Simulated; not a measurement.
Start of a relaxation of (Ru,Ta) alloy cell RuTa7 , built as hexagonal close-packed and prepared with a machine-learned potential, which has already turned it into a distorted body-centred cubic arrangement:

```xyz
32
Lattice="0.7327 -8.0010 -4.6359 -0.7475 8.0113 -4.6569 7.3173 3.3615 4.6543" Properties=species:S:1:pos:R:3 pbc="T T T"
Ru     0.8709    -0.5001    -3.4972
Ta    -0.1714     2.0211    -3.4412
Ta     0.5780    -5.9668    -3.5219
Ta     3.0728     7.6522    -3.5162
Ta     2.6522     2.2649    -3.4891
Ta     2.6423     2.2586     1.1719
Ta     1.4643     4.8632    -3.4488
Ta     2.1814    -3.0718    -3.5189
Ta     0.2526     7.4341    -3.4915
Ta     6.6757    -0.0522     1.1787
Ta     5.4939     2.5286     1.1560
Ta     4.3108     5.0935    -3.4794
Ta     4.2886     5.1080     1.1636
Ta     3.7149    -0.3852    -3.4474
Ta     5.9282     7.9659     1.1533
Ta     5.4770     2.5119    -3.4726
Ru     3.0870    -1.7806    -1.0759
Ta     1.8177     0.8093    -1.1940
Ta     1.8275     0.7804    -5.7698
Ta     5.0922     6.5360    -1.1532
Ta     4.6575     1.1128    -1.1662
Ta     4.6570     1.1145    -5.7961
Ta     3.3620     3.7165    -1.1527
Ta     4.1791    -4.2740    -1.1511
Ru     3.0950    -1.7100    -5.8573
Ta     0.6307     3.4203    -5.8167
Ta     7.6107     1.3912     3.4477
Ta     6.2995     3.9470    -1.1657
Ta     7.0263    -4.0734    -1.1376
Ta     5.8552    -1.4668    -1.1557
Ru     1.3371    -4.6303    -5.8003
Ta     7.6207     1.3179    -1.1145
```

These are PBE (plane waves to 420 eV, PAW) values and carry that method's errors. No spin–orbit coupling; the runs are not spin-polarised. Its k-point mesh 5×5×5, Fermi–Dirac width 0.05 eV.

Held fixed: nothing of the cell; free forces relaxed under 0.03 eV/Å.

**Question.** What does it relax into, and how much energy is released?

**Answer.** The energy falls by 0.318 eV, and the end has space group C2. The atoms stay in a slightly distorted body-centred cubic arrangement.

```xyz
32
Lattice="0.7322 -8.0080 -4.6499 -0.7395 8.0015 -4.6407 7.2783 3.3699 4.6534" Properties=species:S:1:pos:R:3 pbc="T T T"
Ru     1.0111    -0.5913    -3.4876
Ta    -0.1475     1.9977    -3.4427
Ta     0.5806    -5.9675    -3.5333
Ta     3.0474     7.6440    -3.4926
Ta     2.6536     2.2673    -3.4958
Ta     2.6560     2.2503     1.1863
Ta     1.4421     4.8598    -3.4520
Ta     2.1796    -3.1179    -3.5103
Ta     0.2406     7.4362    -3.4754
Ta     6.6182    -0.0624     1.1812
Ta     5.5066     2.5251     1.1578
Ta     4.2924     5.0896    -3.4705
Ta     4.2975     5.0940     1.1652
Ta     3.7540    -0.3702    -3.4612
Ta     5.8869     7.9584     1.1484
Ta     5.4543     2.5095    -3.4703
Ru     3.0048    -1.7349    -1.1646
Ta     1.8233     0.8268    -1.1892
Ta     1.8201     0.7731    -5.7672
Ta     5.0373     6.5275    -1.1437
Ta     4.6538     1.1293    -1.1547
Ta     4.6487     1.1248    -5.8047
Ta     3.3647     3.7070    -1.1444
Ta     4.1483    -4.2669    -1.1687
Ru     2.9880    -1.7460    -5.7942
Ta     0.6135     3.3908    -5.8014
Ta     7.5457     1.3811     3.4581
Ta     6.2544     3.9581    -1.1729
Ta     6.9863    -4.0754    -1.1476
Ta     5.8211    -1.4575    -1.1696
Ru     1.3619    -4.5801    -5.8104
Ta     7.5297     1.3320    -1.1265
```
